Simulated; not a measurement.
**CdTe under load (space group Imm2): band-edge transport data**

```xyz
2
Lattice="0.1103 3.3599 3.0815 3.3599 0.1103 3.0815 3.4702 3.4702 0.0000" Properties=species:S:1:pos:R:3 pbc="T T T"
Cd     0.0000     0.0000     0.0410
Te     1.7351     1.7351     1.4997
```

These are r2SCAN with spin-orbit coupling, rigid bands (plane waves, PAW) values and carry that method's errors. Condition of this run: uniaxial stress along [110] of -2.5 GPa (compression positive) (the target of the relaxation). Cell: cell and atoms relaxed with PBEsol, then loaded as said.

| Quantity | Value |
|---|---|
| band gap | 0.82 eV |
| electron conductivity mass (300 K, dilute) | 0.102 (x), 0.102 (y), 0.095 (z) mₑ |
| hole conductivity mass (300 K, dilute) | 0.40 (x), 0.40 (y), 0.30 (z) mₑ |
| effective density of states N_c (300 K) | 7.2e17 cm⁻³ |
| effective density of states N_v (300 K) | 5.4e18 cm⁻³ |
| density-of-states mass, electrons | 0.094 mₑ |
| density-of-states mass, holes | 0.36 mₑ |
| Seebeck coefficient, n-type 1e19 cm⁻³, 300 K | -63 μV/K |
| Seebeck coefficient, p-type 1e19 cm⁻³, 300 K | 195 μV/K |
| best p-type power factor at 300 K for τ = 10 fs (best axis; densities from 1e16 to 1e21 cm⁻³ tried, whether or not they can be reached) | 5.0 μW/(cm·K²) at 3e20 cm⁻³ |

The masses along x and y (the cube axes) are equal by symmetry, but these aren't principal axes under this load: holes are much heavier along the pulled [110] direction than along [1-10]. Rigid bands; masses and Seebeck coefficients take one relaxation time τ for all states and one kind of carrier; polarons and phonon drag are left out. Geometry: cell and atoms relaxed with PBEsol.
